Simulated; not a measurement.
A structure of Al2O3 (corundum start, 60-atom cell) (held in this type by symmetry, stable or not) off equilibrium:

```yaml
crystal:
  lattice:
    - [7.21500, 4.16558, 0.00000]
    - [-2.40500, 4.16558, 0.00000]
    - [0.00000, 0.00000, 13.12000]
  atoms:
    - { symbol: Al, position: [0.00000, 0.00000, 0.85300] }
    - { symbol: Al, position: [0.50000, 0.50000, 0.85300] }
    - { symbol: Al, position: [0.33333, 0.00000, 0.18633] }
    - { symbol: Al, position: [0.16667, 0.50000, 0.51967] }
    - { symbol: Al, position: [0.83333, 0.50000, 0.18633] }
    - { symbol: Al, position: [0.66667, 0.00000, 0.51967] }
    - { symbol: Al, position: [0.00000, 0.00000, 0.35300] }
    - { symbol: Al, position: [0.50000, 0.50000, 0.35300] }
    - { symbol: Al, position: [0.33333, 0.00000, 0.68633] }
    - { symbol: Al, position: [0.16667, 0.50000, 0.01967] }
    - { symbol: Al, position: [0.83333, 0.50000, 0.68633] }
    - { symbol: Al, position: [0.66667, 0.00000, 0.01967] }
    - { symbol: Al, position: [0.00000, 0.00000, 0.14700] }
    - { symbol: Al, position: [0.50000, 0.50000, 0.14700] }
    - { symbol: Al, position: [0.33333, 0.00000, 0.48033] }
    - { symbol: Al, position: [0.16667, 0.50000, 0.81367] }
    - { symbol: Al, position: [0.83333, 0.50000, 0.48033] }
    - { symbol: Al, position: [0.66667, 0.00000, 0.81367] }
    - { symbol: Al, position: [0.00000, 0.00000, 0.64700] }
    - { symbol: Al, position: [0.50000, 0.50000, 0.64700] }
    - { symbol: Al, position: [0.33333, 0.00000, 0.98033] }
    - { symbol: Al, position: [0.16667, 0.50000, 0.31367] }
    - { symbol: Al, position: [0.83333, 0.50000, 0.98033] }
    - { symbol: Al, position: [0.66667, 0.00000, 0.31367] }
    - { symbol: O, position: [0.01417, 0.65250, 0.41667] }
    - { symbol: O, position: [0.51417, 0.15250, 0.41667] }
    - { symbol: O, position: [0.34750, 0.65250, 0.75000] }
    - { symbol: O, position: [0.18083, 0.15250, 0.08333] }
    - { symbol: O, position: [0.84750, 0.15250, 0.75000] }
    - { symbol: O, position: [0.68083, 0.65250, 0.08333] }
    - { symbol: O, position: [0.81917, 0.15250, 0.41667] }
    - { symbol: O, position: [0.31917, 0.65250, 0.41667] }
    - { symbol: O, position: [0.15250, 0.15250, 0.75000] }
    - { symbol: O, position: [0.98583, 0.65250, 0.08333] }
    - { symbol: O, position: [0.65250, 0.65250, 0.75000] }
    - { symbol: O, position: [0.48583, 0.15250, 0.08333] }
    - { symbol: O, position: [0.98583, 0.34750, 0.58333] }
    - { symbol: O, position: [0.48583, 0.84750, 0.58333] }
    - { symbol: O, position: [0.31917, 0.34750, 0.91667] }
    - { symbol: O, position: [0.15250, 0.84750, 0.25000] }
    - { symbol: O, position: [0.81917, 0.84750, 0.91667] }
    - { symbol: O, position: [0.65250, 0.34750, 0.25000] }
    - { symbol: O, position: [0.83333, 0.80500, 0.58333] }
    - { symbol: O, position: [0.33333, 0.30500, 0.58333] }
    - { symbol: O, position: [0.16667, 0.80500, 0.91667] }
    - { symbol: O, position: [0.00000, 0.30500, 0.25000] }
    - { symbol: O, position: [0.66667, 0.30500, 0.91667] }
    - { symbol: O, position: [0.50000, 0.80500, 0.25000] }
    - { symbol: O, position: [0.18083, 0.84750, 0.58333] }
    - { symbol: O, position: [0.68083, 0.34750, 0.58333] }
    - { symbol: O, position: [0.51417, 0.84750, 0.91667] }
    - { symbol: O, position: [0.34750, 0.34750, 0.25000] }
    - { symbol: O, position: [0.01417, 0.34750, 0.91667] }
    - { symbol: O, position: [0.84750, 0.84750, 0.25000] }
    - { symbol: O, position: [0.16667, 0.19500, 0.41667] }
    - { symbol: O, position: [0.66667, 0.69500, 0.41667] }
    - { symbol: O, position: [0.50000, 0.19500, 0.75000] }
    - { symbol: O, position: [0.33333, 0.69500, 0.08333] }
    - { symbol: O, position: [0.00000, 0.69500, 0.75000] }
    - { symbol: O, position: [0.83333, 0.19500, 0.08333] }
```

Level of theory: PBE (plane waves to 420 eV, PAW). No spin–orbit coupling. Its k-point mesh 3×4×2, Fermi–Dirac width 0.01 eV.

Problem. What forces act on the atoms (eV/Å, in the order given), and what is the pressure?

Solution. 
| atom | Fx | Fy | Fz |
|---|---|---|---|
| Al1 | 0.000 | 0.000 | -0.156 |
| Al2 | 0.000 | 0.000 | -0.156 |
| Al3 | 0.000 | 0.000 | -0.156 |
| Al4 | 0.000 | 0.000 | -0.156 |
| Al5 | 0.000 | 0.000 | -0.156 |
| Al6 | 0.000 | 0.000 | -0.156 |
| Al7 | 0.000 | 0.000 | -0.156 |
| Al8 | 0.000 | 0.000 | -0.156 |
| Al9 | 0.000 | 0.000 | -0.156 |
| Al10 | 0.000 | 0.000 | -0.156 |
| Al11 | 0.000 | 0.000 | -0.156 |
| Al12 | 0.000 | 0.000 | -0.156 |
| Al13 | 0.000 | 0.000 | 0.156 |
| Al14 | 0.000 | 0.000 | 0.156 |
| Al15 | 0.000 | 0.000 | 0.156 |
| Al16 | 0.000 | 0.000 | 0.156 |
| Al17 | 0.000 | 0.000 | 0.156 |
| Al18 | 0.000 | 0.000 | 0.156 |
| Al19 | 0.000 | 0.000 | 0.156 |
| Al20 | 0.000 | 0.000 | 0.156 |
| Al21 | 0.000 | 0.000 | 0.156 |
| Al22 | 0.000 | 0.000 | 0.156 |
| Al23 | 0.000 | 0.000 | 0.156 |
| Al24 | 0.000 | 0.000 | 0.156 |
| O25 | -0.101 | 0.000 | 0.000 |
| O26 | -0.101 | 0.000 | 0.000 |
| O27 | -0.101 | 0.000 | 0.000 |
| O28 | -0.101 | 0.000 | 0.000 |
| O29 | -0.101 | 0.000 | 0.000 |
| O30 | -0.101 | 0.000 | 0.000 |
| O31 | 0.051 | 0.088 | 0.000 |
| O32 | 0.051 | 0.088 | 0.000 |
| O33 | 0.051 | 0.088 | 0.000 |
| O34 | 0.051 | 0.088 | 0.000 |
| O35 | 0.051 | 0.088 | 0.000 |
| O36 | 0.051 | 0.088 | 0.000 |
| O37 | 0.101 | 0.000 | 0.000 |
| O38 | 0.101 | 0.000 | 0.000 |
| O39 | 0.101 | 0.000 | 0.000 |
| O40 | 0.101 | 0.000 | 0.000 |
| O41 | 0.101 | 0.000 | 0.000 |
| O42 | 0.101 | 0.000 | 0.000 |
| O43 | -0.051 | 0.088 | 0.000 |
| O44 | -0.051 | 0.088 | 0.000 |
| O45 | -0.051 | 0.088 | 0.000 |
| O46 | -0.051 | 0.088 | 0.000 |
| O47 | -0.051 | 0.088 | 0.000 |
| O48 | -0.051 | 0.088 | 0.000 |
| O49 | -0.051 | -0.088 | 0.000 |
| O50 | -0.051 | -0.088 | 0.000 |
| O51 | -0.051 | -0.088 | 0.000 |
| O52 | -0.051 | -0.088 | 0.000 |
| O53 | -0.051 | -0.088 | 0.000 |
| O54 | -0.051 | -0.088 | 0.000 |
| O55 | 0.051 | -0.088 | 0.000 |
| O56 | 0.051 | -0.088 | 0.000 |
| O57 | 0.051 | -0.088 | 0.000 |
| O58 | 0.051 | -0.088 | 0.000 |
| O59 | 0.051 | -0.088 | 0.000 |
| O60 | 0.051 | -0.088 | 0.000 |

Pressure: 0.05 GPa.
